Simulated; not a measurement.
Consider ZnSe in the zinc blende structure (space group F-43m, No. 216; a = 5.733 Å). Axes: x, y, z lie along the cube axes.

The values are results of PBE (PAW; 420 eV plane waves; no SOC), earlier PAW set, not measurements.

It is then changed as follows: uniaxial strain ε_yy = +2.26 %, all other strain components held at zero, atoms relaxed at fixed cell.

### Question
Predict the stress tensor and what it implies for the stiffness.

### Answer
Stress of the strained cell less that of the base (GPa, compression positive):
```
  -0.94    0.00    0.00
   0.00   -1.75    0.00
   0.00    0.00   -0.94
```

Then −Δσ_ii/ε with ε = 0.0226 gives secant stiffness values (nonlinear terms included at this strain): C22 ≈ 78 GPa, C12 ≈ 42 GPa and C23 ≈ 42 GPa.

Stability against distortions was not tested.
